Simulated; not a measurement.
Start of a relaxation of (AlAs)5/(InP)3 zinc blende (001) superlattice on Ge:

```yaml
crystal:
  lattice:
    - [4.07765, 0.00000, 0.00000]
    - [0.00000, 4.07765, 0.00000]
    - [0.00000, 0.00000, 23.38448]
  atoms:
    - { symbol: Al, position: [0.00000, 0.00000, 0.00000] }
    - { symbol: As, position: [0.50000, 0.00000, 0.06093] }
    - { symbol: Al, position: [0.50000, 0.50000, 0.12187] }
    - { symbol: As, position: [0.00000, 0.50000, 0.18281] }
    - { symbol: Al, position: [0.00000, 0.00000, 0.24374] }
    - { symbol: As, position: [0.50000, 0.00000, 0.30468] }
    - { symbol: Al, position: [0.50000, 0.50000, 0.36561] }
    - { symbol: As, position: [0.00000, 0.50000, 0.42654] }
    - { symbol: Al, position: [0.00000, 0.00000, 0.48748] }
    - { symbol: As, position: [0.50000, 0.00000, 0.54842] }
    - { symbol: In, position: [0.50000, 0.50000, 0.61144] }
    - { symbol: P, position: [0.00000, 0.50000, 0.67654] }
    - { symbol: In, position: [0.00000, 0.00000, 0.74165] }
    - { symbol: P, position: [0.50000, 0.00000, 0.80676] }
    - { symbol: In, position: [0.50000, 0.50000, 0.87187] }
    - { symbol: P, position: [0.00000, 0.50000, 0.93698] }
```

Computed with PBE (plane waves to 420 eV, PAW). Scalar-relativistic, without spin–orbit coupling. Its k-point mesh 6×6×1, Fermi–Dirac width 0.01 eV.

Held fixed: cell quantities a, b, angles; free forces relaxed under 0.02 eV/Å.

What does it relax into, and how much energy is released?

The energy falls by 0.222 eV, and the end has space group Pmm2, which the start had and the run cannot lower.

```yaml
crystal:
  lattice:
    - [4.07765, 0.00000, 0.00000]
    - [0.00000, 4.07765, 0.00000]
    - [0.00000, 0.00000, 23.43693]
  atoms:
    - { symbol: Al, position: [0.00000, 0.00000, 0.99867] }
    - { symbol: As, position: [0.50000, 0.00000, 0.05921] }
    - { symbol: Al, position: [0.50000, 0.50000, 0.11982] }
    - { symbol: As, position: [0.00000, 0.50000, 0.18051] }
    - { symbol: Al, position: [0.00000, 0.00000, 0.24117] }
    - { symbol: As, position: [0.50000, 0.00000, 0.30183] }
    - { symbol: Al, position: [0.50000, 0.50000, 0.36251] }
    - { symbol: As, position: [0.00000, 0.50000, 0.42321] }
    - { symbol: Al, position: [0.00000, 0.00000, 0.48399] }
    - { symbol: As, position: [0.50000, 0.00000, 0.54363] }
    - { symbol: In, position: [0.50000, 0.50000, 0.61452] }
    - { symbol: P, position: [0.00000, 0.50000, 0.68014] }
    - { symbol: In, position: [0.00000, 0.00000, 0.74588] }
    - { symbol: P, position: [0.50000, 0.00000, 0.81154] }
    - { symbol: In, position: [0.50000, 0.50000, 0.87714] }
    - { symbol: P, position: [0.00000, 0.50000, 0.94355] }
```
